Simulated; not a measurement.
A user runs the unnamed code on Zr2Ga (I4/mcm, 6 atoms in the cell) and asks whether the run is sound. The aim is a self-consistent single point with DFT, PBEsol, plane waves, default PAW files made with PBE.

Cell that was meant: a = 5.5485 Å, b = 5.5485 Å, c = 5.5485 Å, α = 104.32°, β = 104.32°, γ = 120.36°.

Part of the input:

Unnamed-code input:
```yaml
  pseudopotentials: { kind: paw }
scf:
  occupations: { method: cold, width: 0.136 }
  convergence: { dr2_threshold: 1.0e+00 eV }
output:
  forces: true
  eigenvalues: true
```

Output (repeated stretches shortened):

```
WARN basis.ecutwfc = 420 eV, the default
   [... lines left out ...]
Initial density: superposition of atomic densities (neutral atoms: chi_scale 0, normalization atom), corrected by the library's trained network
Initial wavefunctions: pseudopotential atomic-orbital guess
Eigensolver: davidson
Functional: x = pbesol(κ = 0.804, μ = 0.12345679012345678), c = pbesol(β = 0.046)
iter 1 solved again at ethr=1.29e-5 eV; its pass at ethr=3.10e-3 eV (dr2=9.58e-3 eV) is discarded
SCF iter   1: F=—  HF=-24003.730305 eV  |F-HF|=—  |Δ(HF+E_count)|=         —  Δρ=3.38e-3  dr2=9.31e-3  ethr=1.29e-5  ⟨swp⟩=2.0  Hψ=4215  notcnv=0
all-band conjugate gradients solve this SCF's bands
preconditioner: auto → Kerker (q_TF=auto, 2.491 Å⁻¹)
SCF iter   2: F=-24003.728659 eV  HF=-24003.729560 eV  |F-HF|=9.01e-4  |Δ(HF+E_count)|=   7.44e-4  S|Δr|=    0.00e0  Δρ=1.86e-3  dr2=3.34e-3  ethr=1.26e-5  ⟨swp⟩=6.1  Hψ=4246  notcnv=0
solved again in the potential of the output density, not every published eigenvalue holds within its bar: 535 eigenvalues moved, the lowest at band 0 …
SCF 1 converged in 2 iterations: F = -24003.728659 eV  dr2 = 3.34e-3
Stability not checked (fill_not_monotonic)
Free energy (F): -24003.728659 eV
Internal energy: -24003.740076 eV  (E = F + TS)
E sigma→0 (E₀):  -24003.732465 eV
Entropy (-TS):   0.011416 eV (1.903 meV/atom)
Fermi energy:    12.317598 eV
--- Forces (eV/Å), atoms counted from 1 ---
  atom   1  Ga     0.00000000     0.00000000     0.00000000
  atom   2  Ga    -0.00000000    -0.00000000     0.00000000
  atom   3  Zr     0.03445896     0.03445896     0.00000000
   [... lines left out ...]
  atom   6  Zr     0.03445896    -0.03445896    -0.00000000
--- Stress (GPa, compression-positive) ---
       -7.814222       0.000000       0.000000
        0.000000      -7.814222       0.000000
        0.000000      -0.000000      -7.462504
  P = ⅓ Tr σ = -7.6970 GPa (-76.970 kbar)
  The stress holds the Pulay correction. Without it, at fixed plane waves, as pw.x and ABINIT print it: P = -7.7177 GPa
```

**Question.** Is anything amiss in this input, and did it matter?

**Answer.** Yes: the free energy and pressure are close to the sound ones, but the forces are clearly too small and shouldn't be relied on. The doubtful point is a convergence threshold that is too loose. A loop that stops early leaves an energy error of second order in the density error, but errors of first order in forces and stress. The run converged in 2 iterations without an error; against the sound input the free energy is nearly the same (within 1 meV/atom), the pressure stays at -7.70 GPa and the largest force goes from 0.067 to 0.049 eV/Å.

The sound input it was made from differs as follows (other fixes are possible):
```diff
-  convergence: { dr2_threshold: 1.0e+00 eV }
```

With that input, the run converged in 6 iterations: free energy E − TS (on the zero of these files) -24003.7292 eV; Fermi level (on the code's own zero) 12.32 eV; pressure -7.70 GPa; largest force (vector length) 0.067 eV/Å (DFT, PBEsol, plane waves, default PAW files made with PBE).

On the sound input: the starting cell comes from a database of published, mostly measured structures (it also holds non-ambient and calculated ones), without a prior relaxation at this level. Its lattice was rescaled by a random factor within 2.5 % of one. With a pressure of about -8 GPa the cell is away from its equilibrium volume at this level. The unnamed code's pressure includes its estimate of the finite-basis (Pulay) stress, and also one of the error left by incomplete SCF convergence (up to 0.32 GPa in a component in the loose run), so the steady pressure doesn't show that stress is insensitive to the threshold.
